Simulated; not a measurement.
The parent structure is InAs in the zinc blende structure (space group F-43m, No. 216).

```
InAs
1.0
    0.00000     3.09317     3.09317
    3.09317     0.00000     3.09317
    3.09317     3.09317     0.00000
In As
1 1
Cartesian
  0.00000   0.00000   0.00000
  1.54658   1.54658   1.54658
```

Cartesian axes are those of the cell as printed.

All numbers come from PBE, no spin-orbit coupling.

Before the change:

```
Property                         Result
-----------------------------  --------
Pressure                        0.0 GPa
Band gap                           zero
Shortest interatomic distance  267.9 pm
```

The change: uniaxial strain ε_zz = +0.50 %, all other strain components held at zero, atoms relaxed at fixed cell.

What does the calculation give for the pressure, band gap, energy relative to the base and shortest interatomic distance after the change?

The pressure (mean of the normal stresses, compression positive) goes from zero to -0.2 GPa; the band gap remains zero; the energy hardly moves; the shortest interatomic distance increases by 0.4 pm (267.9 pm → 268.3 pm).

A case with no gap was solved on a k-mesh chosen for an insulator, which is coarse for it. No phonon test of stability was made. The final runs are not spin-polarised. A zero or small gap of InAs can be the functional's error rather than a property of the material.
